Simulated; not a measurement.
Start from Se (space group P3_121, No. 152; a = 4.0394 Å, c = 5.1207 Å; made of chains).

Levels (PAW): PBEsol (420 eV, spin-orbit coupling left out); HSE06 (420 eV, without spin-orbit coupling).

The geometry is relaxed with PBEsol.

- PBEsol lowest conduction level above the VBM at special points: H 0.39 eV; A 0.82 eV; L 1.22 eV; Γ 1.38 eV

With HSE06 at the same geometry, the lowest conduction level above the VBM at special points becomes H 1.09 eV; A 1.49 eV; L 1.91 eV; Γ 2.14 eV (PBEsol: H 0.39 eV; A 0.82 eV; L 1.22 eV; Γ 1.38 eV).

Single points use the geometry relaxed with PBEsol. HSE06 was sampled on its mesh, a few special points and the semilocal edge points, so its gap is an upper bound. The levels and masses belong to the bands next to the band gap. Whether these cells are dynamically stable was not tested. No dispersion term is included in the PBEsol runs.
